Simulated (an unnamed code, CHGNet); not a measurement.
## AlB2-type YB2: properties by level of theory

| level (code) | lattice parameter a (Å) | c axis length (Å) |
|---|---|---|
| CHGNet 0.3.0 | 3.296 | 3.880 |
| LDA (unnamed code) | 3.246 | 3.802 |
| PBEsol (unnamed code) | 3.273 | 3.824 |
| PBE-D3(BJ) (unnamed code) | 3.266 | 3.829 |

The unnamed code's density-functional and Hartree–Fock values are scalar-relativistic unless marked +SOC, with PAW data made under PBE.

The unnamed code is a first-principles code.
